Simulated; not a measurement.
Consider a 32-atom cell of (In,Cd)(P,S) started in the zinc blende structure, site fractions In 0.500, Cd 0.500, P 0.500, S 0.500, short-range order -0.33 among the nearest mixed sites of the first mixed sublattice (0 is random, a negative value favours unlike neighbours), space group P222_1 at the end, an ordered arrangement that its symmetry holds. Its start:

```
CELL_PARAMETERS angstrom
     -5.95479     5.95849     5.96293
      5.95479    -5.95849     5.96293
      5.95479     5.95849    -5.96293
ATOMIC_POSITIONS crystal
  Cd 0.00000 0.24514 0.74514
  In 0.00000 0.49411 0.49411
  Cd 0.00000 0.74514 0.24514
  Cd 0.25000 0.00486 0.75486
  In 0.00000 0.99411 0.99411
  In 0.25000 0.25589 0.50589
  Cd 0.25000 0.50486 0.25486
  Cd 0.50000 0.74514 0.74514
  In 0.25000 0.75589 0.00589
  In 0.50000 0.99411 0.49411
  Cd 0.50000 0.24514 0.24514
  Cd 0.75000 0.50486 0.75486
  In 0.50000 0.49411 0.99411
  In 0.75000 0.75589 0.50589
  Cd 0.75000 0.00486 0.25486
  In 0.75000 0.25589 0.00589
  S  0.25555 0.50555 0.00000
  S  0.24445 0.74445 0.75000
  S  0.25555 0.00555 0.50000
  P  0.50070 0.25070 0.00000
  S  0.24445 0.24445 0.25000
  P  0.49930 0.49930 0.75000
  P  0.50070 0.75070 0.50000
  S  0.75555 0.00555 0.00000
  P  0.49930 0.99930 0.25000
  S  0.74445 0.24445 0.75000
  S  0.75555 0.50555 0.50000
  P  0.00070 0.75070 0.00000
  S  0.74445 0.74445 0.25000
  P  0.99930 0.99930 0.75000
  P  0.00070 0.25070 0.50000
  P  0.99930 0.49930 0.25000
```

The mixing enthalpy is taken against the end members in the zinc blende type (which need not be the stable form of CdS), relaxed in the same cell and mesh.

Method: PBE (plane waves to 420 eV, PAW). Scalar-relativistic, without spin–orbit coupling; PBE gaps are too small against experiment. Its k-point mesh 3×3×3, Fermi–Dirac width 0.01 eV.

```json
[
 {"end member": "InP", "weight": "0.500", "volume per atom (Å³)": "26.46", "PBE gap (eV)": "0.44"},
 {"end member": "CdS", "weight": "0.500", "volume per atom (Å³)": "25.98", "PBE gap (eV)": "1.04"}
]
```

### Question
Predict the alloy's volume, bond lengths, mixing enthalpy and gap.

### Answer
```
Quantity                                                                                           Value
----------------------------------------------------------  --------------------------------------------
volume per atom                                                                                 26.38 Å³
Cd–S bonds (within 1.22 times the sum of covalent radii)    2.649 Å on average, from 2.649 to 2.649 (16)
Cd–P bonds (within 1.22 times the sum of covalent radii)    2.535 Å on average, from 2.535 to 2.535 (16)
In–S bonds (within 1.22 times the sum of covalent radii)    2.604 Å on average, from 2.604 to 2.604 (16)
In–P bonds (within 1.22 times the sum of covalent radii)    2.533 Å on average, from 2.533 to 2.533 (16)
mixing enthalpy per site of the first mixed sublattice                                            99 meV
departure of the mean lattice parameter from Vegard's line                                        +0.2 %
PBE gap over the mesh and listed points off it                                                   0.43 eV
gap bowing from this cell (PBE)                                                                   1.3 eV
```
